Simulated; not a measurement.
## N on the 1x1 (0001) surface of Ti3Al (cut with top plane Al + 3 Ti), one in a 1x1 cell, started at the site 'hollow Al-Ti-Ti over Ti at depth 2.3 Å'

Host crystal: Ti3Al, a metal or without a clear band gap (PBE).

Computed with PBE (plane waves to 420 eV, PAW).

Slab: 17 atoms, 7.1 Å thick at the start under the adsorbate (thin: gaps and levels are the slab's own); k 6x6x1, smearing 0.1 eV, dipole-corrected; 8 atoms held, the rest relaxed; start symmetry kept, larger cells not searched; no spin, no spin-orbit, no U, no dispersion correction. At the end it is bonded to Al + 2 Ti. In PBE this state lies 0.86 eV over the lowest of the starts that converged ('bridge Ti-Ti (span 3.0 Å)').

```json
{
  "adsorption energy against ½ N2(g)": "-188 kJ/mol",
  "work_function_of_the_top_face": "4.60 eV",
  "change_of_the_work_function": "0.30 eV",
  "change_of_the_step_from_the_bottom_to_the_top_vacuum_level_against_the_clean_slab": "0.31 eV",
  "energy_released_by_relaxation": "2.44 eV",
  "height of the binding atom over the mean of the host atoms within 0.3 Å of the top one": "0.871 Å",
  "nearest_host_atoms_of_the_binding_atom": "Ti at 1.87 Å, Ti at 1.87 Å, Al at 1.93 Å",
  "largest_move_of_a_host_atom": "0.14 Å",
  "caution": "the clean host was not checked against rearrangement in a larger or rattled cell",
  "cost": "about 6 core-minutes (a rough figure)"
}
```

A negative adsorption energy means that the adsorbate is more stable on the surface than in its reference.
